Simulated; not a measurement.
A 32-atom cell of Cd(Se,Te) started in the zinc blende structure, site fractions Se 0.625, Te 0.375, short-range order -0.24 among the nearest mixed sites (0 is random, a negative value favours unlike neighbours), space group P-4m2 at the end, an ordered arrangement that its symmetry holds. The mixed sublattice has 16 sites.

The mixing enthalpy is taken against the end members in the zinc blende type (which need not be the stable form of CdSe), relaxed in the same cell and mesh.

Computed with PBE (plane waves to 420 eV, PAW). No spin–orbit coupling; with elements this heavy it can move edges by tenths of an eV. Its k-point mesh 3×3×3, Fermi–Dirac width 0.01 eV.

| cell | energy at zero smearing (eV) | PBE gap (eV) |
|---|---|---|
| CdSe | -219596.740 | 0.495 |
| CdTe | -243765.424 | 0.583 |
| Cd8Se5Te3 | -228659.615 | 0.383 |

Task: Work out the mixing enthalpy per mixed site and the interaction parameter Ω of a regular solution, and the gap bowing b.

Result: With x = 6/16 of the second end member, ΔH = [-228659.615 − 10/16 × (-219596.740) − 6/16 × (-243765.424)] / 16 = 23.8 meV against the separate end members. Ω = ΔH / x(1 − x) = 102 meV. b = [10/16 × 0.495 + 6/16 × 0.583 − 0.383] / x(1 − x) = 0.62 eV, from this one cell.
